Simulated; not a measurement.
Starting structure for the (111) surface of fcc Cu, one row in 3 of the top plane missing (bottom of the slab: a bare face, its two planes held).

```xyz
17
Lattice="2.5668 0.0000 0.0000 -3.8502 6.6687 0.0000 0.0000 0.0000 26.5000" Properties=species:S:1:pos:R:3 pbc="T T T"
Cu    -2.5668     5.9278     8.0105
Cu     0.0000     1.4819     8.0105
Cu    -1.2834     3.7049     8.0105
Cu    -1.2834     5.1868    10.1063
Cu     1.2834     0.7410    10.1063
Cu     0.0000     2.9639    10.1063
Cu    -2.5668     4.4458    12.2021
Cu     0.0000     0.0000    12.2021
Cu    -1.2834     2.2229    12.2021
Cu    -1.2834     3.7049    14.2979
Cu    -2.5668     5.9278    14.2979
Cu     0.0000     1.4819    14.2979
Cu     0.0000     2.9639    16.3937
Cu    -1.2834     5.1868    16.3937
Cu     1.2834     0.7410    16.3937
Cu    -2.5668     4.4458    18.4895
Cu     0.0000     0.0000    18.4895
```

The numbers are results of PBE (plane waves to 420 eV, PAW), not measurements.

Set-up: 17 atoms, 10.5 Å thick at the start with caps and adatoms (thin: gaps and levels are the slab's own); mesh 17x6x1; 0.1 eV smearing; dipole correction on; 6 atoms held, the rest relaxed; no symmetry held; no spin, no spin-orbit, no U. Held atoms (counted from 1): 1, 2, 3, 4, 5, 6.

Which atoms move most when this structure relaxes, how far, and what energy is gained?

the energy falls by 0.066 eV. In PBE it is, or lies within 0.01 eV a 1x1 cell of, the lowest of the 2 structures of its composition computed so far; subsurface sites and larger cells were not tried. Moves over a fifth of the largest (Å, atoms counted from 1):

| atom | Δx | Δy | Δz |
|---|---|---|---|
| Cu16 | 0.00 | 0.12 | -0.12 |
| Cu17 | 0.00 | 0.04 | -0.15 |
| Cu13 | 0.00 | -0.02 | 0.06 |
| Cu14 | 0.00 | -0.01 | -0.06 |
| Cu15 | 0.00 | 0.04 | -0.05 |

Path of the relaxation:

```tsv
step	E − E_final (eV)	largest force component (eV/Å)
1	0.066	0.367
2	0.027	0.217
3	0.026	0.261
4	0.003	0.141
5	0.000	0.010
6	0.000	0.010
```
